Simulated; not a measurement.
The parent structure is ZnCu₂SnS₄ (space group I-4, No. 82; a = 5.3737 Å, c = 10.7540 Å).

The change: cell and atoms relaxed at a pressure of 3 GPa.

Levels (PAW): PBEsol (420 eV, no spin-orbit coupling); r2SCAN (500 eV, without spin-orbit coupling); HSE06 (420 eV, no spin-orbit coupling).

One geometry, relaxed with PBEsol, under each level:

```csv
level,band gap,lowest conduction level above the VBM at special points,pressure
PBEsol,0.21 eV,Γ 0.21 eV; X 0.56 eV; R 0.82 eV; G 0.82 eV,3.00 GPa
r2SCAN,0.56 eV,Γ 0.56 eV; X 0.84 eV; R 1.09 eV; G 1.09 eV,4.72 GPa
HSE06,?,?,–
```

Problem. Give the withheld HSE06 results.

Solution. 
- HSE06, band gap: 1.36 eV
- HSE06, lowest conduction level above the VBM at special points: Γ 1.36 eV; X 1.67 eV; R 1.94 eV

Single points use the geometry relaxed with PBEsol. Their cutoffs differ, which shifts pressures a little. Load acts through the strain it causes; cell and atoms are relaxed under it. No phonon test of stability was made. The final runs are not spin-polarised. A zero or small gap of ZnCu2SnS4 can be the functional's error rather than a property of the material.
